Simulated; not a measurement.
As, response to strain

The reference is As (space group R-3m, No. 166; a = 3.745 Å, c = 9.755 Å (hexagonal axes); layered; relaxed with 0.1 eV smearing). Axes: x lies along a and z along c of the hexagonal cell.

Strains are applied to the cell and any free atomic positions relax; under biaxial strain the out-of-plane vector relaxes too.

Computed with plane-wave PAW DFT at the PBEsol-D3(BJ) level (unnamed code 420 eV), no spin-orbit coupling.

Candidates:
(a) biaxial strain −1.82 %, plane normal [001], relaxed out of plane
(b) biaxial strain +3.63 %, plane normal [001], relaxed out of plane
(c) isotropic strain +2.88 %

Notes on the quantities. energy relative to the base: free energy F.

Problem. Order them by energy relative to the base, highest first.

Solution. (c) isotropic strain +2.88 % (+30 meV/atom), (b) biaxial strain +3.63 %, plane normal [001], relaxed out of plane (+27 meV/atom), (a) biaxial strain −1.82 %, plane normal [001], relaxed out of plane (+6.3 meV/atom)

Stability against distortions was not tested.
